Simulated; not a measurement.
Consider Sb2Te3 in the Bi2Te3 type structure (space group R-3m, No. 166; a = 4.276 Å, c = 29.826 Å (hexagonal axes)).

(Cell as relaxed with PBE-D3(BJ).)

Levels (PAW, earlier PAW set): PBE-D3(BJ) (420 eV, no spin-orbit coupling); r2SCAN+rVV10 (500 eV, scalar-relativistic without spin-orbit coupling).

Each level relaxes its own structure.

| base | PBE-D3(BJ) | r2SCAN+rVV10 |
|---|---|---|
| volume per atom | 31.49 Å³ | 32.82 Å³ |
| lattice parameter a | 4.276 Å | 4.287 Å |

Now apply this change: the layers are restacked (two layers a cell, second turned by 180° and not shifted, start P6_3/mmc; a/√3 is a third of the long diagonal of a hexagonal layer's cell, and shifts in brackets are in units of the in-plane vectors) and relaxed.

```json
[
 {"quantity": "energy relative to the base (σ→0) (to 0.01 eV only: unlike meshes or grids)", "PBE-D3(BJ)": "+0.05 eV/atom", "r2SCAN+rVV10": "___"},
 {"quantity": "shortest interatomic distance", "PBE-D3(BJ)": "2.993 Å", "r2SCAN+rVV10": "___"}
]
```

Q: Given the PBE-D3(BJ) results, estimate those of r2SCAN+rVV10.

A: 
- energy relative to the base (σ→0) (to 0.01 eV only: unlike meshes or grids), r2SCAN+rVV10: +0.03 eV/atom
- shortest interatomic distance, r2SCAN+rVV10: 2.993 Å

PBE-D3(BJ)'s energy relative to the base lies 0.02 eV/atom above r2SCAN+rVV10's; the two agree on the shortest interatomic distance. Neither level is exact; r2SCAN+rVV10 is the comparison here, not a measurement.

Stability against distortions was not tested.
